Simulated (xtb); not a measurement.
xtb 6.7.1, GFN2-xTB: In(F)(Vi)(NH2) (C=[CH][In]([NH2])[F]), 10 atoms. The geometry is a generated start, not checked to be a minimum at this level.

| Property | Result |
|---|---|
| run flags | --grad |
| method | GFN2-xTB |
| --acc | 1 (default) |
| --etemp (K) | 300 (default) |
| basis functions | 31 |
| valence electrons | 28 |

```xyz
10

In    -0.7207     0.4113     0.5179
F     -2.6803     0.5614     0.7943
C     -0.2360    -1.0943    -1.0415
C      0.9974    -1.3468    -1.4203
H     -1.1038    -1.5951    -1.4504
H      1.2183    -2.0875    -2.1805
H      1.8534    -0.8368    -0.9989
N      0.2213     1.5915     1.9395
H     -0.4994     2.2169     2.2968
H      0.9497     2.1795     1.5430
```

One run each on 1 thread. Values of broydamp tried: 0.02, 0.05, 0.1, 0.2, 0.4 (default), 0.6, 0.8, 1.

Problem. Predict the course of the SCC iterations along this series.

Solution. Fewest SCC iterations: 0.4 (default) with 11. The count rises to 24 at 1. All converge to one solution.

```json
[
 {"broydamp": "0.02", "SCC iterations": "20", "end": "same solution"},
 {"broydamp": "0.05", "SCC iterations": "18", "end": "same solution"},
 {"broydamp": "0.1", "SCC iterations": "16", "end": "same solution"},
 {"broydamp": "0.2", "SCC iterations": "13", "end": "same solution"},
 {"broydamp": "0.4 (default)", "SCC iterations": "11", "end": "same solution"},
 {"broydamp": "0.6", "SCC iterations": "13", "end": "same solution"},
 {"broydamp": "0.8", "SCC iterations": "15", "end": "same solution"},
 {"broydamp": "1", "SCC iterations": "24", "end": "same solution"}
]
```
